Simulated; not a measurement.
## Point defect Si vacancy + N vacancy (V_Si+V_N) in beta Si3N4

The numbers are results of PBE, PAW (plane waves to 420 eV), not measurements. A 1×1×3 supercell of 84 sites was used; the energies come from a 2×2×2 shifted sampling of its zone. Sites at the start: the Si(2,4-fold) site; N(1,3-fold) 1.74 Å away. Finite-size correction: monopole term and site-potential alignment. Dielectric constants: PBE linear response of the host. Host gap at this level: 4.25 eV. Finite-size and sampling errors can reach tenths of an eV here. Levels are measured in PBE's own, too narrow, gap. Spin–orbit coupling is left out. Each state is the lowest found from its start.

Formation energies E_f are given with the Fermi level at the valence-band maximum. Chemical conditions: N-rich (Δμ(N) = 0.00 eV, Δμ(Si) = -2.47 eV; only phases computed here count, gases as isolated molecules at 0 K); Si-rich (Δμ(N) = -1.86 eV, Δμ(Si) = 0.00 eV; only phases computed here count, gases as isolated molecules at 0 K). Reference phases: N: N2 molecule in a box, Si: silicon.

```tsv
charge	moment (μB)	largest move off a lattice site (Å)	image correction with alignment (eV)	E_f, N-rich (eV)	E_f, Si-rich (eV)	above the lowest spin state (eV)
+1*	2.0	0.22	–	–	–	0.00
+1†	not spin-polarised	0.21	-0.35	–	–	0.21
0†	3.0	0.23	0.00	9.23	9.85	0.00
0†	3.0	0.23	0.00	9.23	9.85	0.00
−1	2.0	0.21	0.59	9.44	10.06	0.00
−1	not spin-polarised	0.22	0.60	9.62	10.23	0.18
```

* At this level the carrier isn't localised at the defect: at charge +1 holes occupy the valence band. Such a state is shallow or no state of the defect, and this cell gives it no level.

† Not settled in this cell, so no level is given: charge 0: carriers not clearly localised.

Starting moments that weren't kept: charge 0 began with 1 μB and ended with 3.0.

Flagged in the runs: a doubtful potential alignment, a host whose relaxation on this sampling wasn't shown to rest.

All states together cost very roughly 4 core-hours.
